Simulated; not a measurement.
# A constructed model of the (100) surface of bcc Fe, ferromagnetic (in the relaxation the V layer moved 0.79 Å towards the Fe), a pseudomorphic layer of V in the host's stacking (bottom of the slab: a bare face, its two planes held)

Method: PBE (plane waves to 420 eV, PAW).

Model: 7-atom slab, 9.3 Å thick at the start (thin: gaps and levels are the slab's own), 13x13x1 mesh, Fermi-Dirac 0.1 eV, dipole correction, 2 atoms held, the rest relaxed; symmetry of the start imposed; spin-polarised, ending with about 12.0 μB a cell, the V moment (about 1.4 μB) antiparallel to those of Fe; the V layer was started well outside its relaxed height, so the energy released depends on that start and is no property of the surface; orders that need a larger cell were not tried, no spin-orbit, no U. It is one candidate, not shown to be the stable structure of the face.

```
Item                                                    Value
-----------------------------  ------------------------------
work function of the top face                         3.67 eV
energy released by relaxation                         1.10 eV
magnetic moment of the cell                          12.01 μB
cost                           around 13 core-minutes (rough)
```
